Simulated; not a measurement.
Results of PBE-D4 (PAW) for SiO2 (C2/c, No. 15).

Settings: plane-wave cutoff 500 eV, 8×8×6 k mesh (along the axes of the cell as run), gaussian smearing 0.02 eV, scalar-relativistic PAW data made under PBE.

Computed at the level's own relaxed cell.

### Question
What does this level give for the equilibrium volume per atom and band gap?

### Answer

- equilibrium volume per atom: 11.64 Å³/atom
- band gap: 5.67 eV (on the SCF k mesh)

Note: the relaxation could not lower the start's symmetry, so the cell can be a saddle point above a distorted one.

The computed numbers hold no vibrational or temperature effects.

Cost on a shared machine: about 14 core-minutes (a rough figure).
